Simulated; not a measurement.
## Point defects in hypothetical rutile SnS2

Base system: a 12-atom supercell of SnS₂ in the rutile structure (space group P4_2/mnm, No. 136; a = 6.071 Å, c = 3.788 Å; a hypothetical phase, not in the database extracts checked) at its relaxed geometry.

One neutral defect a cell, atoms relaxed at fixed cell.

All numbers come from PBEsol, PAW, 420 eV (no SOC).

| variant | largest displacement of a host atom from its site in the perfect cell | pressure |
|---|---|---|
| perfect supercell | – | -0.1 GPa |
| Cu on a Sn site | 0.49 Å | [?] |
| Sn vacancy | 0.19 Å | -4.9 GPa |
| Sn interstitial (started 2.20 Å from the nearest host atom), symmetric start | 0.53 Å | 7.2 GPa |
| Se on a S site | 0.70 Å | -0.75 GPa |
| Sn interstitial (started 2.29 Å from the nearest host atom) | 0.64 Å | [?] |

Some entries are withheld; estimate them.


- Cu on a Sn site, pressure: -4.1 GPa
- Sn interstitial (started 2.29 Å from the nearest host atom), pressure: 2.9 GPa

In so small a cell the defect repeats every few ångströms: this is an ordered compound, not a dilute defect. The mesh was chosen for an insulator and is coarse for the gapless case. Defects with a symmetric start kept the site's symmetry and may sit on a saddle; the others started slightly shaken. The perfect cell was held to the rutile symmetry. Se has the same valence as S, yet a host atom moves by 0.70 Å in its cell: much of this is probably the host itself leaving the rutile structure once the symmetry is broken. Displacements and pressures of the shaken cells can therefore mix this distortion with the defect's own effect. All final runs are without spin polarisation.
